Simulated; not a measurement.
Consider SiC (space group P6_3mc, No. 186; a = 3.094 Å, c = 10.129 Å). Axes: x lies along a and z along c of the hexagonal cell.

(Cell as relaxed with PBE.)

Levels (PAW, earlier PAW set): PBE (420 eV, no spin-orbit coupling); r2SCAN (500 eV, no spin-orbit coupling).

Each level relaxes its own structure.

```tsv
base	PBE	r2SCAN
volume per atom	10.50 Å³	10.33 Å³
lattice parameter a	3.094 Å	3.078 Å
band gap	2.22 eV	2.60 eV
```

One thing is altered: uniaxial stress, 5 GPa compression along z, with the cell and atoms free to relax against it.

```tsv
quantity	PBE	r2SCAN
mean lateral Poisson ratio	0.09	0.09
smallest direct gap	3.38 eV	3.81 eV
shift of the gap caused by the change	+0.02 eV	+0.02 eV
secant Young's modulus along z	530 GPa	580 GPa
```

PBE's smallest direct gap lies 0.43 eV below r2SCAN's; PBE's secant Young's modulus along z also lies below r2SCAN's; the two agree on the mean lateral Poisson ratio and shift of the gap caused by the change. Neither level is exact; r2SCAN is the comparison here, not a measurement.

Load acts through the strain it causes; cell and atoms are relaxed under it. Beyond what the load breaks, stability against distortions was not tested.
